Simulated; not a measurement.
Input:

Host crystal: monolayer 1H WS2, with a band gap (PBE, scalar-relativistic without spin-orbit coupling).

End structure of H2O on monolayer 1H WS2, one in a 3x3 cell, started at the site 'bridge S-S (span 3.2 Å)':

```
CELL_PARAMETERS angstrom
      9.56220     0.00000     0.00000
     -4.78110     8.28111     0.00000
      0.00000     0.00000    22.50000
ATOMIC_POSITIONS crystal
  W  0.11033 0.22175 0.50009
  W  0.11055 0.55554 0.50006
  W  0.11067 0.88856 0.50007
  W  0.44423 0.22213 0.50000
  W  0.44444 0.55556 0.50000
  W  0.44406 0.88868 0.50003
  W  0.77750 0.22195 0.50001
  W  0.77743 0.55537 0.50007
  W  0.77750 0.88892 0.50002
  S  0.22194 0.11089 0.56958
  S  0.22201 0.44451 0.56944
  S  0.22192 0.77767 0.56970
  S  0.55530 0.11094 0.56964
  S  0.55525 0.44426 0.56968
  S  0.55535 0.77775 0.56966
  S  0.88829 0.11081 0.56973
  S  0.88840 0.44413 0.56970
  S  0.88843 0.77764 0.56970
  S  0.22175 0.11087 0.43049
  S  0.22178 0.44426 0.43053
  S  0.22179 0.77760 0.43041
  S  0.55522 0.11091 0.43040
  S  0.55532 0.44431 0.43039
  S  0.55526 0.77768 0.43039
  S  0.88853 0.11094 0.43032
  S  0.88852 0.44430 0.43042
  S  0.88855 0.77760 0.43044
  O  0.11266 0.23203 0.70142
  H  0.16885 0.32963 0.67759
  H  0.16958 0.17429 0.69260
```

Slab: 30 atoms; k 2x2x1, smearing 0.01 eV, dipole-corrected; 1 atoms held, the rest relaxed; no symmetry held; no spin, no spin-orbit, no U. At the end no host atom lies within bonding distance. In D3-corrected PBE it is, or lies within 0.03 eV of, the lowest of the starts that converged.

A negative adsorption energy means that the adsorbate is more stable on the surface than in its reference.

### Question
What is the computed adsorption energy against H2O(g) (PBE with D3(BJ) dispersion)?

### Answer
-0.16 eV

### Question
What is the computed change of the step from the bottom to the top vacuum level, against the clean slab (PBE with D3(BJ) dispersion)?

### Answer
0.53 eV
